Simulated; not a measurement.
The starting structures come from a database of crystals and need not be the phases stable at ambient conditions.

 Where the default PAW files enter, the runs use the earlier of the program's two default sets.

## Evanescent states of Rb2GeF6 (P-3m1, not sure to be the ambient phase, 9 atoms a cell, 15.5 Å³ an atom) along the normal of (100)

These are r2SCAN (plane waves, PAW) values and carry that method's errors.

The gap is the functional's own. No spin-orbit coupling. Mid-gap values are interpolated on the energy grid.

Energies count from the valence-band top; κ is the least over a 6×6 mesh across the current.

```tsv
E (eV)	κ (1/Å)	where
0.16	0.326	off Γ
0.48	0.439	Γ
0.80	0.464	Γ
1.12	0.489	Γ
1.44	0.508	Γ
1.76	(withheld)	Γ
2.08	(withheld)	Γ
2.40	(withheld)	Γ
2.72	(withheld)	Γ
3.04	(withheld)	Γ
3.36	(withheld)	Γ
3.68	(withheld)	Γ
4.00	(withheld)	Γ
4.32	(withheld)	Γ
4.64	(withheld)	Γ
4.96	(withheld)	Γ
5.28	(withheld)	Γ
5.60	0.430	Γ
5.92	0.395	Γ
6.24	0.352	Γ
6.56	0.296	Γ
6.88	0.216	Γ
```

Problem. What belongs in the gaps?

Solution. 
- 1.76, κ (1/Å): 0.522
- 2.08, κ (1/Å): 0.533
- 2.40, κ (1/Å): 0.539
- 2.72, κ (1/Å): 0.542
- 3.04, κ (1/Å): 0.543
- 3.36, κ (1/Å): 0.540
- 3.68, κ (1/Å): 0.534
- 4.00, κ (1/Å): 0.526
- 4.32, κ (1/Å): 0.514
- 4.64, κ (1/Å): 0.499
- 4.96, κ (1/Å): 0.480
- 5.28, κ (1/Å): 0.458
